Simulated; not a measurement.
Reference: SiC (F-43m), PBEsol with spin-orbit coupling, rigid bands (plane waves, PAW); axes and stresses refer to this cell.

```
CELL_PARAMETERS angstrom
      0.00000     2.17840     2.17840
      2.17840     0.00000     2.17840
      2.17840     2.17840     0.00000
ATOMIC_POSITIONS crystal
  Si 0.25000 0.25000 0.25000
  C  0.00000 0.00000 0.00000
```

The band gap comes out as 1.24 eV, the Seebeck coefficient, p-type 1e19 cm⁻³ comes out as 444 μV/K and the electron conductivity mass is 0.30 mₑ.

```tsv
Change	band gap	Seebeck coefficient, p-type 1e19 cm⁻³	electron conductivity mass
biaxial stress xx = yy = -2 GPa (compression positive)	1.16 eV	427 μV/K	0.30 mₑ
hydrostatic pressure 10 GPa	___	___	0.29 mₑ
hydrostatic pressure 5 GPa	1.22 eV	447 μV/K	0.29 mₑ
uniaxial stress zz = -1 GPa (compression positive)	1.22 eV	439 μV/K	___
```

Task: Fill in the missing entries.

Result: 
- hydrostatic pressure 10 GPa, band gap: 1.20 eV
- hydrostatic pressure 10 GPa, Seebeck coefficient, p-type 1e19 cm⁻³: 449 μV/K
- uniaxial stress zz = -1 GPa (compression positive), electron conductivity mass: 0.30 mₑ

Masses are for dilute carriers at 300 K, harmonic means over directions unless an axis is named. Seebeck coefficients are for the stated density at 300 K, with one relaxation time for all states and whether or not that doping can be reached. Stresses and pressures are the targets of the relaxation.  The structure type is held under load, also where the real crystal would transform.
